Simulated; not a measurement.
Output of an unnamed-code run (abridged):

```
WARN basis.ecutwfc = 420 eV, the default
WARN dft: RAYON_NUM_THREADS=1 ignored (pool sized by the plan → 1); use --threads N
Pseudopotentials: kind: paw
Pseudopotential: Al, paw, valence charge 3
Pseudopotential: Ru, paw, valence charge 16
Crystal: 2 atoms, lattice volume = 26.731 Å³
Basis set: ecut = 420 eV, 485 PW (Γ), exchange–correlation on 40×40×40 points (8 copies of the dense FFT grid, shifted against one another)
Bands: 14, of which v1, the nominal top of the filled ones, is band 10 counted from 1 (9 counted from 0)
Symmetry: 1 space group operations
Space group: P1 (ITA 1), of the structure as read, at distance tolerance 3.0e-5 Å
k-points: 172 of 343 (time reversal used)
Initial density: superposition of atomic densities (neutral atoms: chi_scale 0, normalization atom), corrected by the library's trained network
Initial wavefunctions: pseudopotential atomic-orbital guess
Eigensolver: davidson
Functional: x = pbe(κ = 0.804, μ = 0.2195149727645171), c = pbe(β = 0.06672455060314922)
SCF iter   1: F=—  HF=-6417.459224 eV  |F-HF|=—  |Δ(HF+E_count)|=         —  Δρ=2.59e-3  dr2=1.12e-3  ethr=1.77e-3  ⟨swp⟩=5.2  Hψ=13124  notcnv=0
all-band conjugate gradients solve this SCF's bands
preconditioner: auto → none
SCF iter   2: F=—  HF=-6417.458925 eV  |F-HF|=—  |Δ(HF+E_count)|=   3.00e-4  Δρ=1.21e-3  dr2=1.74e-4  ethr=5.90e-6  ⟨swp⟩=2.0  Hψ=4503  notcnv=0
SCF iter   3: F=—  HF=-6417.458888 eV  |F-HF|=—  |Δ(HF+E_count)|=   3.67e-5  Δρ=1.97e-4  dr2=8.03e-6  ethr=9.16e-7  ⟨swp⟩=1.2  Hψ=2491  notcnv=0
SCF iter   4: F=—  HF=-6417.458808 eV  |F-HF|=—  |Δ(HF+E_count)|=   7.99e-5  Δρ=3.36e-5  dr2=9.73e-8  ethr=4.23e-8  ⟨swp⟩=2.7  Hψ=3881  notcnv=0
iter 5 did not close the SCF: its close was put off for the readings that it lacked (scf_convergence_deferred on its scf_iter line)
SCF iter   5: F=-6417.458808 eV  HF=-6417.458808 eV  |F-HF|=5.54e-9  |Δ(HF+E_count)|=   3.14e-9  Δρ=1.44e-5  dr2=1.20e-8  ethr=5.12e-10  ⟨swp⟩=2.2  Hψ=3825  notcnv=0
SCF iter   6: F=-6417.458808 eV  HF=-6417.458808 eV  |F-HF|=8.98e-10  |Δ(HF+E_count)|=   8.04e-9  Δρ=3.07e-6  dr2=1.51e-9  ethr=6.30e-11  ⟨swp⟩=2.6  Hψ=7950  notcnv=0
SCF 1 converged in 6 iterations: F = -6417.458808 eV  dr2 = 1.51e-9
SCF converged after 6 iterations
Free energy (F): -6417.458808 eV
Harris-Foulkes:  -6417.458808 eV  (|F-HF|=8.98e-10)
Internal energy: -6417.454777 eV  (E = F + TS)
E sigma→0 (E₀):  -6417.456793 eV
Entropy (-TS):   -0.004031 eV (-2.015 meV/atom)
Fermi energy:    16.200219 eV
--- Per-component energies (eV) ---
  E_band       = -118.956116
  E_kinetic    = 543.614345
  E_local      = -1797.504618  (includes V_loc(G=0)·N_el)
  E_nonlocal   = 354.746836
  E_hartree    = 639.016262
  E_xc         = -232.334344
  E_vxc        = -270.867595  (∫ρ·V_xc dr)
  E_paw        = -3929.292614  (= ΣΔE_a)
  E_vpaw       = -226.976730  (= ΣTr[D̂ρ^β])
  E_aug_tail   = -0.000175  (compensation charges beyond the density's cutoff)
  E_ewald      = -1995.700468
  E_smearing   = -0.004031  (= −TS)
  E_closure    = 0.000000  (closes the sum)
  Σ components = -6417.458808   (vs F -6417.458808, Δ=0.00e0)
--- Forces (eV/Å), atoms counted from 1 ---
  atom   1  Al     0.11488230     0.36788245     0.25201682
  atom   2  Ru    -0.11487455    -0.36785810    -0.25200010
  max |Σ_I F_I| component: 2.44e-5 eV/Å
--- Stress (GPa, compression-positive) ---
        3.227215       0.114340       0.078283
        0.114340       3.032910       0.250899
        0.078283       0.250899       3.148117
  P = ⅓ Tr σ = 3.1361 GPa (31.361 kbar)
  The stress holds the Pulay correction. Without it, at fixed plane waves, as pw.x and ABINIT print it: P = 3.0671 GPa
--- Band table (eV; the first three rows and the last of 172) ---
  k-point 0: bands = ["-55.6200", "-25.5743", "-25.5734", "-25.5732", "6.4786", "12.5781", "12.5792", "16.3388", "16.3458", "16.3478", "22.2388", "22.2414", "22.2504", "27.0949"]
  k-point 1: bands = ["-55.6170", "-25.6138", "-25.5706", "-25.5700", "6.8660", "12.6886", "12.7128", "15.9023", "15.9068", "16.3911", "20.7303", "22.9770", "22.9867", "26.2919"]
  k-point 2: bands = ["-55.6103", "-25.7032", "-25.5630", "-25.5625", "7.9601", "12.5579", "13.0405", "15.1248", "15.1296", "16.4973", "18.9343", "24.6467", "24.6525", "24.7740"]
  k-point 171: bands = ["-55.5992", "-25.7644", "-25.5931", "-25.5903", "10.0136", "11.6801", "13.6167", "14.0280", "15.3509", "15.8106", "18.5950", "23.8870", "24.8571", "26.5380"]
```

The structure:

```
CELL_PARAMETERS angstrom
      2.99000     0.00000     0.00000
      0.00000     2.99000     0.00000
      0.00000     0.00000     2.99000
ATOMIC_POSITIONS crystal
  Al 0.49754 0.49206 0.49458
  Ru 0.00246 0.00794 0.00542
```

**Question.** Write an input that gives this output.

**Answer.** Other spellings and defaults could give the same log, and not every line can be read from it. The input that was run (DFT, PBE, plane waves, default PAW files):

Unnamed-code input:
```yaml
crystal:
  lattice:
    - [2.99000000, 0.00000000, 0.00000000]
    - [0.00000000, 2.99000000, 0.00000000]
    - [0.00000000, 0.00000000, 2.99000000]
  atoms:
    - { symbol: Al, position_ang: [1.48764161, 1.47125043, 1.47880616] }
    - { symbol: Ru, position_ang: [0.00735839, 0.02374957, 0.01619384] }
kpoints:
  mp_grid:
    grid: [7, 7, 7]
hamiltonian:
  xc: pbe
  pseudopotentials:
    kind: paw
scf:
  occupations:
    method: gaussian
    width: 0.05
output:
  forces: true
  eigenvalues: true
  stress: true
```

The starting cell has typed, rounded lattice constants, without a prior relaxation at this level. Its atoms were displaced at random from the sites of space group no. 221. Spin polarisation is off. With a pressure of about 3 GPa the cell is away from its equilibrium volume at this level. The unnamed code's pressure includes its estimate of the finite-basis (Pulay) stress.

The unnamed code is an electronic-structure program.
